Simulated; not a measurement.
**KMgF3: response to strain**

Base system: KMgF₃ in the cubic perovskite structure (space group Pm-3m, No. 221; a = 3.9913 Å). Axes: x, y, z lie along the cube axes.

Strains are applied to the cell and any free atomic positions relax; under biaxial strain the out-of-plane vector relaxes too.

The values are results of plane-wave PAW DFT at the PBEsol level (unnamed code 420 eV), no SOC, not measurements.

Notes on the quantities. in-plane stress: mean in-plane stress (compression positive).

```csv
change,in-plane stress,band gap,ratio −ε⊥/ε∥
base,–,7.12 eV,–
"biaxial strain −3.00 %, plane normal [001], relaxed out of plane",+5.5 GPa,7.39 eV,0.63
"biaxial strain −2.40 %, plane normal [001], relaxed out of plane",(withheld),(withheld),(withheld)
"biaxial strain −1.80 %, plane normal [001], relaxed out of plane",+3.1 GPa,7.28 eV,0.61
"biaxial strain −1.20 %, plane normal [001], relaxed out of plane",+2.0 GPa,7.23 eV,0.60
"biaxial strain −0.60 %, plane normal [001], relaxed out of plane",+1.0 GPa,7.17 eV,–
```

Task: Complete the table.

Result: 
- biaxial strain −2.40 %, plane normal [001], relaxed out of plane, in-plane stress: +4.3 GPa
- biaxial strain −2.40 %, plane normal [001], relaxed out of plane, band gap: 7.34 eV
- biaxial strain −2.40 %, plane normal [001], relaxed out of plane, ratio −ε⊥/ε∥: 0.62

Whether these cells are dynamically stable was not tested.
